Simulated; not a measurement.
## A computed series for R-3m CaC6: response to strain

The parent structure is CaC6 (space group R-3m, No. 166; a = 4.3260 Å, c = 13.2936 Å (hexagonal axes); the known calcium–graphite intercalation compound, with its cell relaxed at this level). Axes: x lies along a and z along c of the hexagonal cell.

Strains are applied to the cell and any free atomic positions relax; under biaxial strain the out-of-plane vector relaxes too.

The values are results of PBEsol, without spin-orbit coupling, not measurements.

Notes on the quantities. energy relative to the base: free energy F.

```csv
variant,energy relative to the base,space group,volume per atom
base,0 meV/atom,R-3m (No. 166),10.26 Å³
"biaxial strain −3.91 %, plane normal [001], relaxed out of plane",+90 meV/atom,R-3m (No. 166),9.69 Å³
isotropic strain +0.77 %,+3.6 meV/atom,R-3m (No. 166),10.50 Å³
uniaxial strain ε_xx = +3.94 %,+35 meV/atom,C2/m (No. 12),10.66 Å³
uniaxial strain ε_zz = −0.53 %,+0.1 meV/atom,R-3m (No. 166),10.20 Å³
```

Without a gap, meshes like the base's 13×13×13 leave anisotropic stresses uncertain by several tenths of a GPa, and small strain energies with them. No phonon test of stability was made. The final runs are not spin-polarised.
